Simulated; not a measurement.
Subject: the energy of one form of C over another. The value is E(A) − E(B), in meV per atom.

A: C (P4₃2₁2), 12 atoms in the cell; this is a structure built by hand that this text hasn't matched to a measured one, k-point mesh 10×10×8 on the run's own vectors.
```
C
1.0
    3.78571     0.00000     0.00000
    0.00000     3.78571     0.00000
    0.00000     0.00000     4.65498
C
12
Direct
  0.92428   0.07572   0.25000
  0.42428   0.42428   0.00000
  0.07572   0.92428   0.75000
  0.57572   0.57572   0.50000
  0.37925   0.83333   0.96702
  0.66667   0.87925   0.71702
  0.62075   0.16667   0.46702
  0.33333   0.12075   0.21702
  0.87925   0.66667   0.28298
  0.16667   0.62075   0.53298
  0.12075   0.33333   0.78298
  0.83333   0.37925   0.03298
```

B: C (graphite, P6₃/mmc), 4 atoms in the cell, k-point mesh 18×18×6 on the run's own vectors.
```
C
1.0
    2.46499     0.00000     0.00000
   -1.23250     2.13474     0.00000
    0.00000     0.00000     6.74191
C
4
Direct
  0.00000   0.00000   0.25000
  0.00000   0.00000   0.75000
  0.33333   0.66667   0.25000
  0.66667   0.33333   0.75000
```

Plane-wave PAW calculations with the program, its default PAW set, cutoff 420 eV, 500 eV for r2SCAN. The structures are at rest with PBE+D3(BJ); other levels are single points on them. Neutral cells; Fermi-Dirac smearing of at most 0.05 eV in the solids, energies taken to zero width. The lattices are those relaxed with PBE+D3(BJ), so at other levels the solids can be strained, which adds to the spread. A dispersion term (D3(BJ), or D4 for r2SCAN) was computed beside these levels and is taken off wherever the name lacks it. Nuclei at rest; no vibrational terms. No structure search was made; lower ones may exist. No phonons were computed, so the higher form may be unstable once its symmetry is let go.

Problem. Give the value at the level PBE+D3(BJ).

Solution. 971 meV/atom for A less B, so C (graphite, P6₃/mmc) (B) lies lower.

Problem. What do the other levels give, and how wide is the spread?

Solution. 
```tsv
Method	value (meV/atom)	less PBE+D3(BJ)
r2SCAN	1048	77
r2SCAN+D4	1034	63
```

The levels span 77 meV/atom, from PBE+D3(BJ) (971) to r2SCAN (1048).
